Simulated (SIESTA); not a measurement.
# Several settings converged on La (P3m1, 4 atoms in the cell)

```xyz
4
Lattice="1.8756 -3.2486 0.0000 1.8756 3.2486 0.0000 0.0000 0.0000 12.0992" Properties=species:S:1:pos:R:3 pbc="T T T"
La     0.0000     0.0000     6.0996
La     0.0000     0.0000     0.0000
La     1.8756     1.0829     3.0248
La     1.8756    -1.0829     9.0744
```

Base method: GGA PBEsol, numerical atomic orbitals DZP, PseudoDojo PBEsol standard norm-conserving potentials (rewritten from UPF to PSML) (SIESTA 5.4.2).

Base settings: XC.functional = GGA; XC.authors = PBEsol; potentials = PseudoDojo PBEsol standard; PAO.BasisSize = DZP; PAO.EnergyShift = 0.005 Ry; MeshCutoff = 350 Ry; kgrid.MonkhorstPack = 4 4 1; OccupationFunction = FD; ElectronicTemperature = 100 meV; MaxSCFIterations = 150.

Core times come from one kind of shared machine, to one figure; runs under 30 s give none.

**The cutoff of the real-space grid**

The second cell is the first with its lattice scaled by 0.98.

The k-mesh and the basis stay at the base's, so the ladder's end is converged at best in this setting alone.

Only quantities that move along the ladder and can be compared are tabulated.

```tsv
MeshCutoff	energy of the compressed cell less the first (meV/atom)	core time / last (rough)
122 Ry (151 Ry used)	29.51	–
158 Ry (174 Ry used)	29.86	0.3
193 Ry (220 Ry used)	29.85	0.2
245 Ry (268 Ry used)	29.86	0.4
350 Ry (391 Ry used)	29.78	0.5
612 Ry (655 Ry used)	29.80	1
```

Coarsest MeshCutoff that holds the energy of the compressed cell less the first within 0.2 meV/atom of the last step, with all finer ones: 158 Ry (174 Ry used), at about 0.3 of the last step's time; the step before is off by 0.29 meV/atom.

**The setting basis size**

Level: DFT, GGA PBEsol, numerical atomic orbitals TZDP, PseudoDojo PBEsol standard norm-conserving potentials (rewritten from UPF to PSML).

Moved along: PAO.BasisSize.

The second cell is the first with its lattice scaled by 0.98.

The mesh stays at the base's, so the ladder's end is converged at best in this setting alone.

The sets are ordered by size and need not be nested.

Only quantities that move along the ladder and can be compared are tabulated.

| basis (functions) | energy of the compressed cell less the first (meV/atom) | pressure (GPa) | largest difference of a force vector from the last step's (eV/Å) | core time / last (rough) |
|---|---|---|---|---|
| SZ (40) | -13.37 | -2.17 | 0.026 | 0.3 |
| SZP (52) | 33.07 | 1.40 | 0.020 | 0.4 |
| DZ (64) | 23.41 | 0.69 | 0.049 | 0.5 |
| DZP (76) | 29.78 | 1.20 | 0.015 | 0.7 |
| TZP (100) | 23.41 | 0.87 | 0.001 | 1 |
| TZDP (112) | 24.30 | 0.95 | 0.000 | 1 |

Coarsest basis (functions) that holds the forces within 0.01 eV/Å of the last step, with all finer ones: TZP (100); the step before is off by 0.015 eV/Å.

Coarsest basis (functions) that holds the energy of the compressed cell less the first within 2 meV/atom of the last step, with all finer ones: TZP (100); the step before is off by 5.5 meV/atom.

Coarsest basis (functions) that holds the pressure within 1 GPa of the last step, with all finer ones: SZP (52), at about 0.4 of the last step's time; the step before is off by 3.1 GPa.

On the base run: the starting cell has typed, rounded lattice constants, without a prior relaxation at this level. Its lattice was rescaled by up to half a per cent. One atom was moved a little off its site on purpose. Values carry the incompleteness of an atom-centred basis. Without a gap this mesh is coarse (it stands for a supercell whose shortest vector is 12 Å).
